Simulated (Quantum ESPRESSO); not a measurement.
Output of a Quantum ESPRESSO run (abridged):

```
     G-vector sticks info
     --------------------
     sticks:   dense  smooth     PW     G-vecs:    dense   smooth      PW
     Sum        1357     673    199                61365    21709    3525

     bravais-lattice index     =            4
     lattice parameter (alat)  =       7.0059  a.u.
     unit-cell volume          =     454.2549 (a.u.)^3
     number of atoms/cell      =            4
     number of atomic types    =            2
     number of electrons       =        40.00
     number of Kohn-Sham states=           24
     kinetic-energy cutoff     =      50.0000  Ry
     charge density cutoff     =     400.0000  Ry
     scf convergence threshold =      1.0E-11
     mixing beta               =       0.3000
     number of iterations used =            8  plain     mixing
     Exchange-correlation= SLA  PW   PBE  PBE
                           (   1   4   3   4   0   0   0)

     crystal axes: (cart. coord. in units of alat)
               a(1) = (   1.000000   0.000000   0.000000 )
               a(2) = (  -0.500000   0.866025   0.000000 )
               a(3) = (   0.000000   0.000000   1.525353 )

     reciprocal axes: (cart. coord. in units 2 pi/alat)
               b(1) = (  1.000000  0.577350 -0.000000 )
               b(2) = (  0.000000  1.154701  0.000000 )
               b(3) = (  0.000000 -0.000000  0.655586 )

     ./mn_pbe_v1.5.uspp.F.UPF
     Pseudo is Ultrasoft + core correction, Zval = 15.0
     Using radial grid of  859 points,  6 beta functions with:
     Q(r) pseudized with  8 coefficients,  rinner =    0.950   0.950   0.950
                                                       0.950   0.950

     ./as_pbe_v1.uspp.F.UPF
     Pseudo is Ultrasoft + core correction, Zval =  5.0
     Using radial grid of  875 points,  6 beta functions with:
     Q(r) pseudized with  8 coefficients,  rinner =    1.300   1.300   1.300
                                                       1.300   1.300

   [... lines left out ...]
         2        Mn     tau(   2) = (   0.0000000   0.0000000   0.7626765  )
         3        As     tau(   3) = (   0.5000000   0.2886751   1.1440147  )
         4        As     tau(   4) = (   0.0000000   0.5773503   0.3813382  )

   Crystallographic axes

     site n.     atom                  positions (cryst. coord.)
         1        Mn     tau(   1) = (  0.0000000  0.0000000  0.0000000  )
         2        Mn     tau(   2) = (  0.0000000  0.0000000  0.5000000  )
         3        As     tau(   3) = (  0.6666667  0.3333333  0.7500000  )
         4        As     tau(   4) = (  0.3333333  0.6666667  0.2500000  )

     number of k points=    24  Fermi-Dirac smearing, width (Ry)=  0.0073
                       cart. coord. in units 2pi/alat
        k(    1) = (   0.0000000   0.0000000   0.0000000), wk =   0.0051020
        k(    2) = (   0.0000000   0.0000000   0.1638965), wk =   0.0102041
        k(    3) = (   0.0000000   0.0000000  -0.3277930), wk =   0.0051020
   [... 21 lines left out ...]

     Dense  grid:    61365 G-vectors     FFT dimensions: (  45,  45,  72)

     Smooth grid:    21709 G-vectors     FFT dimensions: (  32,  32,  50)

     Initial potential from superposition of free atoms

     starting charge      38.9993, renormalised to      40.0000
     Self-consistent Calculation

     iteration #  1     ecut=    50.00 Ry     beta= 0.30
     Davidson diagonalization with overlap

---- Real-time Memory Report at c_bands before calling an iterative solver
           245 MiB given to the printing process from OS
            99 MiB allocation reported by mallinfo(arena+hblkhd)
------------------
     ethr =  1.00E-02,  avg # of iterations =  3.0

     total energy              =    -502.32305203 Ry
     estimated scf accuracy    <       2.46286742 Ry

     total magnetization       =     6.29 Bohr mag/cell
     absolute magnetization    =     6.69 Bohr mag/cell

     iteration #  2     ecut=    50.00 Ry     beta= 0.30
     Davidson diagonalization with overlap

---- Real-time Memory Report at c_bands before calling an iterative solver
           319 MiB given to the printing process from OS
           133 MiB allocation reported by mallinfo(arena+hblkhd)
------------------
     ethr =  6.16E-03,  avg # of iterations =  4.1

     total energy              =    -502.81080632 Ry
   [... lines left out ...]
           330 MiB given to the printing process from OS
           144 MiB allocation reported by mallinfo(arena+hblkhd)
------------------
     ethr =  6.68E-13,  avg # of iterations =  3.4

     total energy              =    -503.03024484 Ry
     estimated scf accuracy    <          7.2E-11 Ry

     total magnetization       =     6.24 Bohr mag/cell
     absolute magnetization    =     7.01 Bohr mag/cell

     iteration # 20     ecut=    50.00 Ry     beta= 0.30
     Davidson diagonalization with overlap

---- Real-time Memory Report at c_bands before calling an iterative solver
           330 MiB given to the printing process from OS
           144 MiB allocation reported by mallinfo(arena+hblkhd)
------------------
     ethr =  1.81E-13,  avg # of iterations =  3.0

     Magnetic moment per site  (integrated on atomic sphere of radius R)
     atom   1 (R=0.285)  charge= 13.3538  magn=  3.1391
     atom   2 (R=0.285)  charge= 13.3538  magn=  3.1391
     atom   3 (R=0.285)  charge=  2.9871  magn= -0.1266
     atom   4 (R=0.285)  charge=  2.9871  magn= -0.1266
     End of self-consistent calculation

 ------ SPIN UP ------------

          k = 0.0000 0.0000 0.0000 (  2683 PWs)   bands (ev):

   -69.7816 -69.7723 -38.6048 -38.6048 -38.5947 -38.5947 -38.4212 -38.3174
    -1.8671   0.7294   4.8624   7.1444   7.1444   7.8920   8.4212   8.4212
     8.6472   8.6472   9.5467   9.5467  10.9323  11.9117  11.9117  12.9178

     occupation numbers
     1.0000   1.0000   1.0000   1.0000   1.0000   1.0000   1.0000   1.0000
     1.0000   1.0000   1.0000   1.0000   1.0000   1.0000   1.0000   1.0000
     1.0000   1.0000   1.0000   1.0000   0.9866   0.0041   0.0041   0.0000

          k = 0.0000 0.0000 0.1639 (  2706 PWs)   bands (ev):

   -69.7803 -69.7736 -38.6033 -38.6033 -38.5962 -38.5962 -38.4061 -38.3327
    -1.6172   0.1009   5.8102   7.3205   7.3205   7.9527   8.3853   8.3853
     8.5302   8.5302   9.2397   9.2397  10.6105  11.6128  12.4729  12.4729

     occupation numbers
     1.0000   1.0000   1.0000   1.0000   1.0000   1.0000   1.0000   1.0000
     1.0000   1.0000   1.0000   1.0000   1.0000   1.0000   1.0000   1.0000
     1.0000   1.0000   1.0000   1.0000   0.9995   0.0757   0.0000   0.0000

   [... 22 blocks of this kind left out ...]

 ------ SPIN DOWN ----------

          k = 0.0000 0.0000 0.0000 (  2683 PWs)   bands (ev):

   -66.2001 -66.1893 -35.0591 -35.0458 -35.0458 -35.0334 -35.0334 -34.9364
    -1.8731   0.5831   5.2863   8.4896   8.4896  10.2151  11.2212  11.2212
    11.4042  11.4042  11.8620  11.8620  12.6912  12.6912  12.7521  13.9357

     occupation numbers
     1.0000   1.0000   1.0000   1.0000   1.0000   1.0000   1.0000   1.0000
     1.0000   1.0000   1.0000   1.0000   1.0000   1.0000   0.8043   0.8043
     0.3973   0.3973   0.0067   0.0067   0.0000   0.0000   0.0000   0.0000

          k = 0.0000 0.0000 0.1639 (  2706 PWs)   bands (ev):

   -66.1986 -66.1909 -35.0440 -35.0440 -35.0413 -35.0353 -35.0353 -34.9545
    -1.6296   0.0127   6.2422   8.7085   8.7085   9.9707  10.3525  10.3525
    11.3755  11.3755  11.9297  12.2201  12.2201  13.1574  13.2952  13.2952

     occupation numbers
     1.0000   1.0000   1.0000   1.0000   1.0000   1.0000   1.0000   1.0000
   [... lines left out ...]
     0.4677   0.4677   0.0034   0.0002   0.0002   0.0000   0.0000   0.0000

   [... 22 blocks of this kind left out ...]

     the Fermi energy is    11.3625 ev

!    total energy              =    -503.03024484 Ry
     estimated scf accuracy    <          5.8E-13 Ry
     smearing contrib. (-TS)   =      -0.00600597 Ry
     internal energy E=F+TS    =    -503.02423887 Ry

     The total energy is F=E-TS. E is the sum of the following terms:
     one-electron contribution =    -272.89182210 Ry
     hartree contribution      =     152.40637728 Ry
     xc contribution           =    -116.49107161 Ry
     ewald contribution        =    -266.04772243 Ry

     total magnetization       =     6.24 Bohr mag/cell
     absolute magnetization    =     7.01 Bohr mag/cell

     convergence has been achieved in  20 iterations

     Forces acting on atoms (cartesian axes, Ry/au):

     atom    1 type  1   force =     0.00000000   -0.00000000   -0.00000000
   [... zero for the other atoms too ...]

     Total force =     0.000000     Total SCF correction =     0.000000

          total   stress  (Ry/bohr**3)                   (kbar)     P=      -25.58
  -0.00013150   0.00000000  -0.00000000          -19.34        0.00       -0.00
   0.00000000  -0.00013150   0.00000000            0.00      -19.34        0.00
   0.00000000  -0.00000000  -0.00025874            0.00       -0.00      -38.06

   JOB DONE.
```

Problem. What input produced this log?

Solution. Other spellings and defaults could give the same log, and not every line can be read from it. The input that was run (DFT, PBE, plane waves, GBRV 1.5 ultrasoft (PBE) pseudopotentials):

```fortran
&control
  calculation = 'scf'
  prefix = 'pwscf'
  outdir = './tmp'
  pseudo_dir = './'
  verbosity = 'high'
  tprnfor = .true.
  tstress = .true.
/
&system
  ibrav = 4
  A = 3.70738200
  C = 5.65506600
  nat = 4
  ntyp = 2
  ecutwfc = 50
  ecutrho = 400
  occupations = 'smearing'
  smearing = 'fd'
  degauss = 0.0073499
  nspin = 2
  starting_magnetization(1) = 0.267
/
&electrons
  conv_thr = 1.0e-11
  mixing_beta = 0.3
/
ATOMIC_SPECIES
Mn    54.9380  mn_pbe_v1.5.uspp.F.UPF
As    74.9216  as_pbe_v1.uspp.F.UPF
ATOMIC_POSITIONS alat
Mn    0.00000000    0.00000000    0.00000000
Mn    0.00000000    0.00000000    0.76267646
As    0.50000000    0.28867514    1.14401470
As    0.00000000    0.57735027    0.38133823
K_POINTS automatic
7 7 4  0 0 0
```

The starting cell comes from a database of computed structures (which also holds hypothetical and non-ambient phases and stackings), without a prior relaxation at this level. Its lattice was rescaled by a random factor within 2.5 % of one. The magnetic order is the one reached from the typed start; others were not searched systematically.
